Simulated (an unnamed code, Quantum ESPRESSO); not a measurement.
Code comparison for SrAlSi (P-6m2, 3 atoms in the cell)

Self-consistent single point.

```
SrAlSi
1.0
    4.24978     0.00000     0.00000
   -2.12489     3.68042     0.00000
    0.00000     0.00000     4.77950
Sr Al Si
1 1 1
Direct
  0.00000   0.00000   0.00000
  0.66667   0.33333   0.50000
  0.33333   0.66667   0.50000
```

Shared settings, as the unnamed code writes them: kpoints.mp_grid.grid = 6 6 5; magnetization.spin_orbit = true; scf.occupations.method = gaussian; scf.occupations.width = 0.0073 Ry. Potentials and cutoffs stand in the table.

| code | model | pressure (GPa) | cutoff |
|---|---|---|---|
| Quantum ESPRESSO | PBEsol, spin-orbit coupling, PseudoDojo fully relativistic norm-conserving (PBESOL) pseudopotentials | -1.38 | 70 Ry |
| unnamed code | PBEsol with spin-orbit coupling, PAW files made with PBE | -1.36 | default |

The spread over the programs that give each value: pressure within 0.02 GPa.

The unnamed code's pressure is given at a fixed set of plane waves, as the other plane-wave codes print theirs.

The starting cell comes from a database of computed structures (which also holds hypothetical and non-ambient phases and stackings), without a prior relaxation at this level.

Left out of this page: ABINIT (failed or unconverged); Elk, FLEUR and SIESTA (not drawn, or without a comparable value).

Keys are those of the unnamed code.
